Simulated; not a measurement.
# Migration barriers: interstitial Cl in monoclinic HfO2, charge state -1

Consider interstitial Cl in monoclinic HfO2, charge state -1. Level of theory: PBE, PAW (plane waves to 420 eV).

Settings: 96 host sites, the relaxed PBE lattice, the Γ point alone, smearing 0.01 eV, spin-restricted, no image-charge correction. Static, classical nuclei. Spin-orbit coupling is left out. The charge state is imposed; whether it is stable for some Fermi level was not computed. Sites that were not tried may lie lower.

Barriers: single points on a 2×2×2 k-point mesh shifted by half a step at the bands' geometries.

```
Route                                       Start site over the lowest site run (eV)  Hop (Å)  Forward barrier (eV)  Backward barrier (eV)                                                                                                                    Neighbours at the start                                                               Neighbours at the saddle  Saddle order  Forward, on the band's own sampling (eV)
------------------------------------------  ----------------------------------------  -------  --------------------  ---------------------  -----------------------------------------------------------------------------------------------------------------------------------------  -------------------------------------------------------------------------------------  ------------  ----------------------------------------
a concerted move, in which Cl travels most                                      0.00     1.33                  0.38                   0.32  Hf at 2.43, 2 Hf at 2.57, Hf at 2.66; O at 2.46, O at 2.53, O at 2.54, O at 2.57, O at 2.77, O at 2.90, O at 2.91, O at 2.95, O at 3.15 Å  Hf at 2.40, 2 Hf at 2.49; O at 2.38, 2 O at 2.60, O at 2.63, 2 O at 2.72, O at 2.86 Å   first order                                      0.37
```

Paths come from nudged elastic bands with a climbing image.   A further band (a concerted move, in which Cl travels most, 1.87 Å) gave 0.32 eV forward on its own sampling, 0.37 eV above the lowest site run, but the program raised a warning about an end point of the band, so it is not taken as a result.

The whole set of runs took very roughly 8 core-hours.
